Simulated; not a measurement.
The reference is TiAl (space group P4/mmm, No. 123; a = 2.766 Å, c = 4.002 Å; relaxed with 0.1 eV smearing). Axes: x, y, z lie along a, b, c of the conventional cell.

Calculations: unnamed code, LDA, PAW, cutoff 420 eV, scalar-relativistic without spin-orbit coupling.

For the base:

```
Item                            Result
-----------------------------  -------
Shortest interatomic distance  2.766 Å
```

Modification: the cell is stretched by 1.50 % along x with no lateral relaxation; the atoms relax in the strained cell.

**Question.** Estimate the effect on the energy relative to the base.

**Answer.** The energy increases by 2.2 meV/atom.

**Question.** How does this affect the stress?

**Answer.** The stress (xx, yy, zz, yz, xz, xy; compression positive) is (-3.0, -1.0, -1.4, 0.0, 0.0, 0.0) GPa.

**Question.** How does this affect the shortest interatomic distance?

**Answer.** The shortest interatomic distance remains 2.766 Å.

Stability against distortions was not tested. The final runs are not spin-polarised.
